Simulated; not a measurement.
# Habitual settings against a tight run: Cu3Au (Pm-3m, 4 atoms in the cell)

Self-consistent single point.

```xyz
4
Lattice="3.7036 0.0000 0.0000 0.0000 3.7036 0.0000 0.0000 0.0000 3.7036" Properties=species:S:1:pos:R:3 pbc="T T T"
Cu     0.0000     1.8518     1.8518
Cu     1.8518     0.0000     1.8518
Cu     1.8518     1.8518     0.0000
Au     0.0000     0.0000     0.0000
```

Method of the run: revPBE, harder PAW files (source: dft) made with PBE (plane waves).

Base settings: basis.ecutwfc = 700 eV; kpoints.mp_grid.grid = 12 12 12; hamiltonian.xc = revpbe; hamiltonian.pseudopotentials = {kind: paw, source: dft}; scf.occupations.method = cold; scf.occupations.width = 0.272 eV.

Tight run (finer mesh or higher cutoff; not a proven limit): basis.ecutwfc: 700 eV → 980 eV; kpoints.mp_grid.grid: 12 12 12 → 17 17 17; scf.convergence.dr2_threshold: default (1e-07 eV) → 1e-09 eV. It gave Fermi level (on the code's own zero) 19.34 eV; pressure 13.79 GPa.

Quick runs, as changes from the base:
- A: basis.ecutwfc: 700 eV → 490 eV; kpoints.mp_grid.grid: 12 12 12 → 8 8 8; scf.convergence.dr2_threshold: default (1e-07 eV) → 0.001 eV
- B: basis.ecutwfc: 700 eV → 560 eV; kpoints.mp_grid.grid: 12 12 12 → 6 6 6; hamiltonian.xc: revpbe → lda; kpoints.mp_grid.shift: default → 0.5 0.5 0.5; scf.convergence.dr2_threshold: default (1e-07 eV) → 0.001 eV [LDA (PW92)]
- C: basis.ecutwfc: 700 eV → 420 eV; kpoints.mp_grid.grid: 12 12 12 → 6 6 6; scf.occupations.method: cold → fermi_dirac; scf.occupations.width: 0.272 eV → 0.2 eV; scf.convergence.dr2_threshold: default (1e-07 eV) → 0.001 eV
- D: basis.ecutwfc: 700 eV → 350 eV; kpoints.mp_grid.grid: 12 12 12 → 8 8 8; kpoints.mp_grid.shift: default → 0.5 0.5 0.5
- E: basis.ecutwfc: 700 eV → 560 eV; kpoints.mp_grid.grid: 12 12 12 → 2 2 2; hamiltonian.xc: revpbe → lda; kpoints.mp_grid.shift: default → 0.5 0.5 0.5 [LDA (PW92)]

Energies are extrapolated to zero smearing width, which holds to low order in the width alone.

Dashes: energy of B, E, another energy zero.

† marks runs with another functional, U, potentials or spin treatment: their distance from the tight run is not a convergence error alone.

The count of work is k-points × plane waves × bands × iterations; it is no time. 

Pressures in the table are the program's without its Pulay estimate, at a fixed set of plane waves; the tight run's value above holds the estimate.

The starting cell comes from a database of computed structures (which also holds hypothetical and non-ambient phases and stackings), without a prior relaxation at this level. Its lattice was rescaled by a random factor within 2.5 % of one. Spin polarisation is off. In the base run, with a pressure of about 14 GPa the cell is away from its equilibrium volume at this level.

| run | energy less tight (meV/atom) | pressure less tight (GPa) | count of work / tight |
|---|---|---|---|
| A | 207.7 | -25.95 | 0.051 |
| B† | – | -23.50 | 0.018 |
| C | 1539.8 | -142.91 | 0.025 |
| D | 8676.5 | -618.60 | 0.023 |
| E† | – | -16.50 | 0.0024 |

Among the runs at the tight run's level, the energy misses run from 207.7 to 8676.5 meV/atom.

Keys are those of the program.
